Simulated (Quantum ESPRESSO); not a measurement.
**A self-consistent single point of TeHO3 (Pc, 40 atoms in the cell) with Quantum ESPRESSO**

Method of the run: PBEsol, GBRV 1.5 ultrasoft (PBESOL) pseudopotentials (plane waves; Quantum ESPRESSO).

This input was run:

```fortran
&CONTROL
  calculation = 'scf',
  prefix = 'run',
  outdir = './tmp',
  pseudo_dir = './',
  tprnfor = .true.,
  tstress = .true.,
/
&SYSTEM
  ibrav = -12,
  celldm(1) = 9.05750645,
  celldm(2) = 1.6841218888,
  celldm(3) = 2.4567604626,
  celldm(5) = -0.0405870185,
  nat = 40,
  ntyp = 3,
  ecutwfc = 40,
  ecutrho = 200,
  occupations = 'smearing',
  smearing = 'gauss',
  degauss = 0.0036749,
/
&ELECTRONS
  conv_thr = 1e-10,
  mixing_beta = 0.7,
/
ATOMIC_SPECIES
Te   127.6000  te_pbesol_v1.uspp.F.UPF
H      1.0080  h_pbesol_v1.4.uspp.F.UPF
O     15.9990  o_pbesol_v1.2.uspp.F.UPF
ATOMIC_POSITIONS {crystal}
Te    0.01316000    0.69932000    0.38551000
Te    0.01316000    0.30068000    0.88551000
Te    0.51459000    0.78136000    0.60657000
Te    0.51459000    0.21864000    0.10657000
Te    0.12271000    0.59754000    0.08225000
Te    0.12271000    0.40246000    0.58225000
Te    0.68280000    0.91226000    0.92862000
Te    0.68280000    0.08774000    0.42862000
H     0.78702000    0.64211000    0.75657000
H     0.78702000    0.35789000    0.25657000
H     0.48989000    0.76927000    0.14292000
H     0.48989000    0.23073000    0.64292000
H     0.55900000    0.60772000    0.29841000
H     0.55900000    0.39228000    0.79841000
H     0.11795000    0.88327000    0.70142000
H     0.11795000    0.11673000    0.20142000
O     0.24475000    0.70326000    0.26475000
O     0.24475000    0.29674000    0.76475000
O     0.78138000    0.75829000    0.73332000
O     0.78138000    0.24171000    0.23332000
O     0.47730000    0.70817000    0.07272000
O     0.47730000    0.29183000    0.57272000
O     0.00399000    0.80117000    0.96686000
O     0.00399000    0.19883000    0.46686000
O     0.32569000    0.59266000    0.65490000
O     0.32569000    0.40734000    0.15490000
O     0.82795000    0.90319000    0.34474000
O     0.82795000    0.09681000    0.84474000
O     0.76743000    0.65422000    0.51478000
O     0.76743000    0.34578000    0.01478000
O     0.26897000    0.83524000    0.47835000
O     0.26897000    0.16476000    0.97835000
O     0.19835000    0.50271000    0.43798000
O     0.19835000    0.49729000    0.93798000
O     0.71948000    0.97517000    0.57186000
O     0.71948000    0.02483000    0.07186000
O     0.75360000    0.57029000    0.29476000
O     0.75360000    0.42971000    0.79476000
O     0.30982000    0.92003000    0.70219000
O     0.30982000    0.07997000    0.20219000
K_POINTS {automatic}
3 2 2  0 0 0
```

Log, with long lists cut:

```
     G-vector sticks info
     --------------------
     sticks:   dense  smooth     PW     G-vecs:    dense   smooth      PW
     Sum        2197    1757    487               146703   105031   15325

     bravais-lattice index     =          -12
     lattice parameter (alat)  =       9.0575  a.u.
     unit-cell volume          =    3071.8803 (a.u.)^3
     number of atoms/cell      =           40
     number of atomic types    =            3
     number of electrons       =       200.00
     number of Kohn-Sham states=          120
     kinetic-energy cutoff     =      40.0000  Ry
     charge density cutoff     =     200.0000  Ry
     scf convergence threshold =      1.0E-10
     mixing beta               =       0.7000
     number of iterations used =            8  plain     mixing
     Exchange-correlation= SLA  PW   PSX  PSC
                           (   1   4  10   8   0   0   0)

     crystal axes: (cart. coord. in units of alat)
               a(1) = (   1.000000   0.000000   0.000000 )
               a(2) = (   0.000000   1.684122   0.000000 )
               a(3) = (  -0.099713   0.000000   2.454736 )

     reciprocal axes: (cart. coord. in units 2 pi/alat)
               b(1) = (  1.000000 -0.000000  0.040620 )
               b(2) = (  0.000000  0.593781 -0.000000 )
               b(3) = (  0.000000  0.000000  0.407376 )

     ./te_pbesol_v1.uspp.F.UPF
     Pseudo is Ultrasoft + core correction, Zval =  6.0
     Using radial grid of  891 points,  5 beta functions with:
     Q(r) pseudized with  6 coefficients,  rinner =    1.800   1.800   1.800
                                                       1.800   1.800

     ./h_pbesol_v1.4.uspp.F.UPF
     Pseudo is Ultrasoft, Zval =  1.0
     Using radial grid of  615 points,  2 beta functions with:
     Q(r) pseudized with  8 coefficients,  rinner =    0.700

     ./o_pbesol_v1.2.uspp.F.UPF
     Pseudo is Ultrasoft + core correction, Zval =  6.0
   [... lines left out ...]
        38        O      tau(  38) = (   0.6743524   0.7236840   1.9509261  )
        39        O      tau(  39) = (   0.2398028   1.5494427   1.7236911  )
        40        O      tau(  40) = (   0.2896591   0.1346792   0.4963231  )

     number of k points=     8  Gaussian smearing, width (Ry)=  0.0037
                       cart. coord. in units 2pi/alat
        k(    1) = (   0.0000000   0.0000000   0.0000000), wk =   0.1666667
        k(    2) = (   0.0000000   0.0000000  -0.2036879), wk =   0.1666667
        k(    3) = (   0.0000000  -0.2968906   0.0000000), wk =   0.1666667
        k(    4) = (   0.0000000  -0.2968906  -0.2036879), wk =   0.1666667
        k(    5) = (   0.3333333   0.0000000   0.0135402), wk =   0.3333333
        k(    6) = (   0.3333333   0.0000000  -0.1901477), wk =   0.3333333
        k(    7) = (   0.3333333  -0.2968906   0.0135402), wk =   0.3333333
        k(    8) = (   0.3333333  -0.2968906  -0.1901477), wk =   0.3333333

     Dense  grid:   146703 G-vectors     FFT dimensions: (  45,  72, 108)

     Smooth grid:   105031 G-vectors     FFT dimensions: (  40,  64,  90)

     Initial potential from superposition of free atoms

     starting charge     199.9983, renormalised to     200.0000
     Self-consistent Calculation

     iteration #  1     ecut=    40.00 Ry     beta= 0.70
     Davidson diagonalization with overlap
     ethr =  1.00E-02,  avg # of iterations =  2.1

     total energy              =    -988.11039479 Ry
     estimated scf accuracy    <      10.15485138 Ry

     iteration #  2     ecut=    40.00 Ry     beta= 0.70
     Davidson diagonalization with overlap
     ethr =  5.08E-03,  avg # of iterations =  3.0

     total energy              =    -990.45612510 Ry
     estimated scf accuracy    <      11.83557918 Ry

     iteration #  3     ecut=    40.00 Ry     beta= 0.70
     Davidson diagonalization with overlap
     ethr =  5.08E-03,  avg # of iterations =  2.0

     total energy              =    -992.65580613 Ry
     estimated scf accuracy    <       1.03546471 Ry

   [... 12 blocks of this kind left out ...]

     iteration # 16     ecut=    40.00 Ry     beta= 0.70
     Davidson diagonalization with overlap
     ethr =  2.75E-13,  avg # of iterations =  2.0

     total energy              =    -992.83687098 Ry
     estimated scf accuracy    <          1.1E-10 Ry

     iteration # 17     ecut=    40.00 Ry     beta= 0.70
     Davidson diagonalization with overlap
     ethr =  1.00E-13,  avg # of iterations =  2.0
     End of self-consistent calculation

          k = 0.0000 0.0000 0.0000 ( 13111 PWs)   bands (ev):

   -16.3199 -16.1740 -15.3642 -15.2163 -15.0371 -14.8428 -14.4104 -14.4085
   -14.0854 -13.8383 -13.7462 -13.6687 -13.3627 -13.3286 -13.2515 -13.2118
   -13.1378 -13.0188 -12.7910 -12.7102 -12.4381 -12.3867 -11.9632 -11.9196
    -7.0227  -6.7978  -6.4025  -6.2330  -6.0271  -5.9270  -3.4222  -3.3253
    -2.7834  -2.7501  -2.4947  -2.3775  -2.1697  -2.0924  -1.6769  -1.4019
    -1.3422  -1.3158  -1.2967  -1.1893  -0.8325  -0.7233  -0.5321  -0.4397
    -0.2187  -0.2113  -0.0324   0.0496   0.3193   0.6156   0.7406   0.7535
     1.1533   1.2231   1.4171   1.4915   1.6406   1.6726   1.9240   1.9959
     2.0065   2.2050   2.2134   2.2722   2.3422   2.4846   2.4905   2.5242
     2.6191   2.6360   2.6848   2.8274   2.9396   2.9677   3.0492   3.0498
     3.1471   3.1668   3.3113   3.3980   3.4506   3.5957   3.6850   3.7096
     3.7591   3.7945   3.8224   3.8763   4.0274   4.0482   4.0775   4.0925
     4.1442   4.2947   4.6939   4.8701   7.4807   7.5403   8.1710   8.8166
     9.5098   9.5469   9.8302  10.0826  10.0987  10.1572  10.3818  10.4544
    10.9563  11.1372  11.6103  11.9222  12.2378  12.3552  12.8198  12.8429

          k = 0.0000 0.0000-0.2037 ( 13122 PWs)   bands (ev):

   -16.2546 -16.2546 -15.2745 -15.2745 -14.9538 -14.9538 -14.4209 -14.4209
   -13.9596 -13.9596 -13.6843 -13.6843 -13.3597 -13.3597 -13.2374 -13.2374
   -13.0722 -13.0722 -12.7484 -12.7484 -12.4082 -12.4082 -11.9421 -11.9421
    -6.9107  -6.9107  -6.3433  -6.3433  -5.9545  -5.9545  -3.3700  -3.3700
    -2.7541  -2.7541  -2.4432  -2.4432  -2.1513  -2.1513  -1.5765  -1.5765
    -1.3177  -1.3177  -1.1179  -1.1179  -0.8627  -0.8627  -0.4182  -0.4182
    -0.1928  -0.1928  -0.1238  -0.1238   0.3370   0.3370   0.9310   0.9310
     1.1612   1.1612   1.4359   1.4359   1.7870   1.7870   1.8668   1.8668
     2.0789   2.0789   2.3068   2.3068   2.3929   2.3929   2.4849   2.4849
     2.6449   2.6449   2.8043   2.8043   2.9435   2.9435   3.0613   3.0613
     3.1563   3.1563   3.2760   3.2760   3.4843   3.4843   3.6558   3.6558
   [... lines left out ...]
     the Fermi energy is     5.9652 ev
!    total energy              =    -992.83687098 Ry
   [... lines left out ...]

     convergence has been achieved in  17 iterations

     Forces acting on atoms (cartesian axes, Ry/au):

     atom    1 type  1   force =    -0.03350012    0.01188887    0.03774451
     atom    2 type  1   force =    -0.03350012   -0.01188887    0.03774451
     atom    3 type  1   force =     0.00705874   -0.01391390   -0.01566074
     atom    4 type  1   force =     0.00705874    0.01391390   -0.01566074
     atom    5 type  1   force =    -0.10532860    0.02634838    0.04818347
     atom    6 type  1   force =    -0.10532860   -0.02634838    0.04818347
   [... 29 lines left out ...]
     atom   36 type  3   force =     0.04991204   -0.02977154    0.05150615
     atom   37 type  3   force =     0.00728457   -0.06055745   -0.04327965
     atom   38 type  3   force =     0.00728457    0.06055745   -0.04327965
     atom   39 type  3   force =     0.00595842    0.06943253    0.04990689
     atom   40 type  3   force =     0.00595842   -0.06943253    0.04990689

     Total force =     0.514479     Total SCF correction =     0.000015

          total   stress  (Ry/bohr**3)                   (kbar)     P=      186.73
   0.00126899   0.00000000   0.00000490          186.68        0.00        0.72
   0.00000000   0.00130716   0.00000000            0.00      192.29        0.00
   0.00000490   0.00000000   0.00123198            0.72        0.00      181.23

   JOB DONE.
```

The run converged in 17 iterations.

The starting cell comes from a database of computed structures (which also holds hypothetical and non-ambient phases and stackings), without a prior relaxation at this level. Its lattice was rescaled by a random factor within 2.5 % of one. With a pressure of about 19 GPa the cell is away from its equilibrium volume at this level. Forces in this geometry exceed 1 eV/Å.

Cost on one core of a shared machine: roughly 9 min.
